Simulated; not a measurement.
# (Al,Ga)N: Al$_{23}$Ga$_{13}$N$_{36}$

A 72-atom cell of (Al,Ga)N started in the wurtzite structure, site fractions Al 0.639, Ga 0.361, short-range order -0.02 in the first shell of the mixed sites (0 is random, a negative value favours unlike neighbours), space group P1 at the end.

The mixing enthalpy is taken against the end members in the wurtzite type, relaxed in the same cell and mesh.

The numbers are results of PBE (plane waves to 420 eV, PAW), not measurements. Spin–orbit coupling is left out; PBE gaps are too small against experiment. Its k-point mesh 2×2×2, Fermi–Dirac width 0.01 eV.

| Item | Result |
|---|---|
| volume per atom | 11.04 Å³ |
| Al–N bonds | 1.909 Å on average, from 1.895 to 1.928 (92) |
| Ga–N bonds | 1.964 Å on average, from 1.950 to 1.986 (52) |
| mixing enthalpy per site of the mixed sublattice | 10 meV |
| departure of the mean lattice parameter from Vegard's line | under 0.15 %, inside the noise of the relaxations |
| PBE gap over the mesh and listed points off it | 3.10 eV |
| gap bowing from this cell (PBE) | 0.4 eV |

```xyz
72
Lattice="9.4801 0.0008 -0.0004 -4.7394 8.2095 0.0001 -0.0004 -0.0001 10.2143" Properties=species:S:1:pos:R:3 pbc="T T T"
Ga     0.0094     1.8145    -0.0252
Ga     0.0079     1.8197     5.1282
Ga    -1.5903     4.5802    -0.0157
Al    -1.5994     4.5753     5.1070
Al    -3.1476     7.2956    -0.0107
Al    -3.1408     7.2937     5.0961
Ga     3.1630     1.8130     0.0053
Al     3.1710     1.8165     5.0822
Al     1.5857     4.5708     0.0058
Ga     1.5876     4.5681     5.0939
Al    -0.0079     7.2976    -0.0013
Al    -0.0127     7.3032     5.0819
Ga     6.3062     1.8242    -0.0150
Al     6.3008     1.8352     5.1068
Al     4.7434     4.5633     0.0046
Al     4.7510     4.5497     5.0855
Al     3.1589     7.2892    -0.0079
Ga     3.1542     7.2901     5.1060
Al     1.5991     0.9022     2.5567
Al     1.5903     0.9051     7.6377
Ga     0.0021     3.6585     2.5521
Al    -0.0160     3.6516     7.6535
Al    -1.5752     6.3982     2.5526
Al    -1.5776     6.3924     7.6347
Al     4.7340     0.9053     2.5635
Al     4.7371     0.9072     7.6219
Al     3.1691     3.6430     2.5424
Ga     3.1677     3.6341     7.6583
Al     1.5674     6.3888     2.5202
Ga     1.5558     6.3960     7.6817
Ga     7.8895     0.9121     2.5528
Al     7.8897     0.9277     7.6531
Al     6.3112     3.6499     2.5676
Al     6.3263     3.6456     7.6259
Ga     4.7531     6.3791     2.5354
Ga     4.7619     6.3853     7.6687
N      0.0437     1.7989     1.9438
N      0.0021     1.8240     7.1039
N     -1.6272     4.5878     1.9602
N     -1.5830     4.5675     7.0349
N     -3.1106     7.3226     1.9067
N     -3.1193     7.3184     7.0074
N      3.1637     1.8183     1.9856
N      3.1594     1.7815     7.0012
N      1.6224     4.5789     1.9204
N      1.5457     4.5442     7.0550
N     -0.0086     7.3042     1.9259
N     -0.0381     7.3169     6.9965
N      6.2728     1.8506     1.9594
N      6.3154     1.8261     7.0304
N      4.7475     4.5089     1.9167
N      4.7750     4.5408     6.9926
N      3.1261     7.2773     1.8995
N      3.1578     7.3343     7.0685
N      1.6176     0.8863     4.4708
N      1.5900     0.8629     9.5436
N     -0.0437     3.6712     4.5114
N      0.0361     3.6787     9.5669
N     -1.5797     6.3850     4.4755
N     -1.5762     6.4363     9.5550
N      4.7440     0.9105     4.4839
N      4.7359     0.8628     9.5376
N      3.2012     3.6264     4.4616
N      3.1632     3.6893     9.6305
N      1.5377     6.4112     4.4323
N      1.5706     6.3879     9.6565
N      7.8600     0.9379     4.5126
N      7.8919     0.8686     9.5611
N      6.3230     3.6481     4.4889
N      6.2777     3.6730     9.5362
N      4.7832     6.3642     4.5113
N      4.7479     6.3828     9.6542
```
